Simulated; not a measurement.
This input is the reference run, NbN in the rock salt structure (space group Fm-3m, No. 225), computed with r2SCAN, PAW, 500 eV (spin-orbit coupling left out):

Input:
```yaml
crystal:
  lattice:
    - [0, 2.2056257102, 2.2056257102]
    - [2.2056257102, 0, 2.2056257102]
    - [2.2056257102, 2.2056257102, 0]
  atoms:
    - { symbol: N, position: [0, 0, 0] }
    - { symbol: Nb, position: [0.5, 0.5, 0.5] }
basis: { ecutwfc: 500, ecutrho_ratio: 4, xc_grid: 4, fft_grid_basis: typed }
kpoints: { mp_grid: { grid: [18, 18, 18] } }
hamiltonian:
  xc: r2scan
  dispersion: none
  pseudopotentials: { kind: paw }
scf: { occupations: { method: fermi_dirac, width: 0.05 }, convergence: { dr2_threshold: 0.0000000002 } }
output: { forces: true, stress: true }
checkpoint: { write: state.ck, write_every: 1000 }
```

Write the input for this change: the cell is stretched by 3.74 % along y with no lateral relaxation, atoms relaxed at fixed cell.


Input:
```yaml
crystal:
  lattice:
    - [0, 2.2881161118, 2.2056257102]
    - [2.2056257102, 0, 2.2056257102]
    - [2.2056257102, 2.2881161118, 0]
  atoms:
    - { symbol: N, position: [0, 0, 0] }
    - { symbol: Nb, position: [0.5, 0.5, 0.5] }
basis: { ecutwfc: 500, ecutrho_ratio: 4, xc_grid: 4, fft_grid_basis: typed }
kpoints: { mp_grid: { grid: [18, 18, 18] } }
hamiltonian:
  xc: r2scan
  dispersion: none
  pseudopotentials: { kind: paw }
scf: { occupations: { method: fermi_dirac, width: 0.05 }, convergence: { dr2_threshold: 0.0000000002 } }
relax: { f_tol: 0.005, max_steps: 50 }
output: { forces: true, stress: true }
checkpoint: { write: state.ck, write_every: 1000 }
```
This is the input that was run.

The cells carry an imposed strain or load. Stability against distortions was not tested. The final runs are not spin-polarised.
